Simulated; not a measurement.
**CoO: 2 layers**

Start from CoO in the rock salt structure (space group Fm-3m, No. 225; a = 4.248 Å; ferromagnetic). Axes: x, y, z lie along the cube axes.

It is then changed as follows: a free-standing slab of 2 layers (4 atoms, 2 a layer) is cut normal to the z axis, with 15 Å of vacuum and the in-plane cell held at bulk.

Computed with PBE (PAW, scalar-relativistic without spin-orbit coupling). k-mesh 15×15×1 (Γ-centred); smearing 0.05 eV (Fermi–Dirac), for the changed cell.

```json
[
 {"quantity": "layer's space group (with vacuum)", "base": "–", "changed": "P4/nmm (No. 129)", "shift": "–"},
 {"quantity": "band gap", "base": "zero", "changed": "zero", "shift": "–"},
 {"quantity": "magnetic state", "base": "ferromagnetic", "changed": "ferromagnetic", "shift": "–"},
 {"quantity": "excess energy per area of both faces (slab less bulk energy over the cell's area: twice a surface energy) (uncertain by up to 0.07 J/m²)", "base": "–", "changed": "0.9 J/m²", "shift": "–"}
]
```

Final structure:

```xyz
4
Lattice="3.0036 0.0000 0.0000 0.0000 3.0036 0.0000 0.0000 0.0000 17.1239" Properties=species:S:1:pos:R:3 pbc="T T T"
O      0.7509    -0.7509     7.4291
Co     2.2527     0.7509     7.6779
O      2.2527    -2.2527     9.6948
Co     3.7545    -0.7509     9.4460
```

Cost of the whole job for the changed cell (relaxation, final SCF and bands): around 60 core-seconds (rough).

The excess energy carries the mismatch between the slab's and the bulk's meshes. Stability against distortions was not tested. No Hubbard U is applied and the magnetic state is the run's own (CoO ferromagnetic); other magnetic orders, which need larger cells, were not tried and can change the gap. In its common phase, real CoO is an antiferromagnetic insulator at low temperature.
